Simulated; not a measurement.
Computed with PBE/PAW, no spin-orbit coupling.

One of the cells below gave these results:

* **Pressure**: 3.3 GPa
* **Band gap**: zero

Cell A:

```xyz
2
Lattice="0.0000 2.3020 2.3257 2.3257 0.0000 2.3257 2.3257 2.3020 0.0000" Properties=species:S:1:pos:R:3 pbc="T T T"
C      0.0000     0.0000     0.0000
Hf     2.3257     2.3020     2.3257
```

Cell B:

```xyz
2
Lattice="0.0000 2.3152 2.3152 2.3152 0.0000 2.3152 2.3152 2.3152 0.0000" Properties=species:S:1:pos:R:3 pbc="T T T"
C      0.0000     0.0000     0.0000
Hf     2.3152     2.3152     2.3152
```

Cell C:

```xyz
2
Lattice="0.0000 0.0000 -3.2652 -1.6697 2.3613 -1.6326 1.6697 2.3613 -1.6326" Properties=species:S:1:pos:R:3 pbc="T T T"
C      0.0000     0.0000     0.0000
Hf     0.0000     2.3613    -3.2652
```

### Question
Which cell is it?

### Answer
Cell B, HfC (space group Fm-3m, No. 225). The others: cell A has pressure 2.5 GPa and band gap zero; cell C has pressure -5.1 GPa and band gap zero.

A biaxial case was relaxed in a doubled cell and then solved in the primitive one. Relaxations keep the symmetry of their start, so a distortion to a lower symmetry or another phase is not found.
